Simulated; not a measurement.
Worked sum: energy of one form of GeO2 over another

Subject: the energy of one form of GeO2 over another. The value is E(A) − E(B), in meV per atom.

A: GeO2 (rutile, P4₂/mnm), 6 atoms in the cell. Conventional cell: a = 4.487 Å, b = 4.487 Å, c = 2.905 Å, α = 90.00°, β = 90.00°, γ = 90.00°.

B: GeO2 (quartz type, P3₂21), 9 atoms in the cell. Conventional cell: a = b = 5.0902 Å, c = 5.7687 Å, α = β = 90.00°, γ = 120.00°.

Method: PAW, neutral cells at 0 K with nuclei at rest, on structures from PBE. The program runs with its default PAW set. Other levels take these structures. The lattices are those relaxed with PBE, so at other levels the solids can be strained. A dispersion term (D3(BJ), or D4 for r2SCAN) was computed beside these levels and is taken off wherever the name lacks it.

Total energies of the cells in eV, at zero smearing width. They compare only within one column; the weights balance every element.

```tsv
cell	atoms	weight	r2SCAN
A: GeO2 (rutile)	6	+3/2	-10880.56233
B: GeO2 (quartz type)	9	−1	-16320.33470
```

r2SCAN: 3/2 × (-10880.56233) − (-16320.33470) = -0.509 eV; dividing by 9 atoms gives -57 meV/atom.

What follows from the r2SCAN value: Against the thermal energy at 300 K, k_BT = 25.9 meV, the difference of 56.5 meV per atom is 2.2 k_BT. To turn the order at 1000 K, where k_BT = 86.2 meV, the higher one would need 0.66 k_B per atom more entropy.
